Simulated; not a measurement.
Consider Ru vacancy in SiRu (Pm-3m), neutral cell. Computed with PBE, PAW (plane waves to 420 eV).

Settings: 54 host sites, the relaxed PBE lattice, a 2×2×2 k-point mesh shifted by half a step, smearing 0.10 eV, spin-restricted, no image-charge correction. Energies are static. The host's phase is taken as given; its stability against other phases was not computed. Forms of the defect that were not tried may lie lower.

Barriers: single points on a 3×3×3 k-point mesh shifted by half a step at the bands' geometries (they differ from the bands' own by up to 0.53 eV, and are uncertain by about as much).

The step: one Ru atom jumps into the vacancy from a nearby Ru site; the atom moves 2.91 Å along (0.00, 0.00, -0.99) of the unit cell; the moving atom starts with neighbours 4 Ru at 2.93, Ru at 2.96; 4 Si at 2.50, 4 Si at 2.57 Å and ends with 4 Ru at 2.93, Ru at 2.96; 4 Si at 2.50, 4 Si at 2.57 Å.

Q: Estimate the migration barrier of this step that PBE, PAW returns for this input.

A: 3.61 eV, the same both ways. At the saddle the moving atom has neighbours 4 Si at 2.31 Å. The saddle point's order was not checked, and it lies on a symmetry element of the cell, where a band can be held.
